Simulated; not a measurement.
O interstitial in zinc-blende BN

Level of theory: PBE, PAW (plane waves to 420 eV). The supercell holds 64 host sites (2×2×2 repeats of a cell of 8 atoms), with a 2×2×2 shifted k-point sampling for the final energies. Site at the start: void with 4N nearest. Energies of charged states are corrected for periodic images (point charge plus alignment at distant sites). Dielectric constants: PBE linear response of the host. Host gap at this level: 4.46 eV. A cell of this size leaves errors of a few tenths of an eV. The semilocal functional narrows the gap, so deep levels can fall outside it. Spin–orbit coupling is left out. Each state is the lowest found from its start.

Formation energies E_f are given with the Fermi level at the valence-band maximum. Chemical conditions: B-rich (Δμ(O) = -3.95 eV, bounded by B2O3 (P3_121); only phases computed here count, gases as isolated molecules at 0 K); N-rich (Δμ(O) = -2.38 eV, bounded by B2O3 (P3_121); only phases computed here count, gases as isolated molecules at 0 K). Reference phases: O: O2 molecule in a box.

The name describes the start; the neighbours show where the atoms ended.

Charges with a result: +1, 0, −1, −2. Others weren't obtained, and one of them could lie lower, also by skipping a charge.

| charge | moment (μB) | largest move off a lattice site (Å) | neighbours of the last O atom of the defect at the end (Å) | image correction with alignment (eV) | E_f, B-rich (eV) | E_f, N-rich (eV) | above the lowest spin state (eV) |
|---|---|---|---|---|---|---|---|
| +1 | 1.0 | 0.62 | N 1.29, B 1.49, B 1.49 | 0.59 | 9.89 | 8.32 | 0.00 |
| 0 | not spin-polarised | 0.60 | N 1.31, B 1.44, B 1.44 | 0.00 | 10.62 | 9.05 | 0.00 |
| 0 | 0.0 | 0.60 | N 1.31, B 1.44, B 1.44 | 0.00 | 10.62 | 9.05 | 0.00 |
| −1 | 1.0 | 0.74 | B 1.36, B 1.36, N 1.62, N 2.16, N 2.16, N 2.16, N 2.16 | 0.12 | 16.17 | 14.61 | 0.00 |
| −2 | not spin-polarised | 0.20 | B 1.49, B 1.49, B 1.49, B 1.49 | 0.75 | 19.56 | 18.00 | 0.00 |

Starting moments that weren't kept: charge 0 began with 2 μB and ended with 0.0.

Transition levels above the valence-band maximum: ε(+1/0) = 0.73 eV; ε(0/−1) = 5.55 eV; ε(−1/−2) = 3.39 eV. On the lower envelope of the bound states, inside the gap: (+1/0) at 0.73 eV; the others aren't thermodynamic. ε(0/−1) lies above the host gap: the −1 state found here is higher in energy than the neutral defect with an electron in the conduction band, so it isn't a bound state, and ε(−1/−2), which rests on it, isn't a true level in the gap. The −2 state is about level with the neutral defect and two electrons at the conduction-band edge, so within the errors of this cell it stays open whether a direct (0/−2) level lies in the gap.

Flagged in the runs: a doubtful potential alignment, a strain field that reaches the edge of the cell.
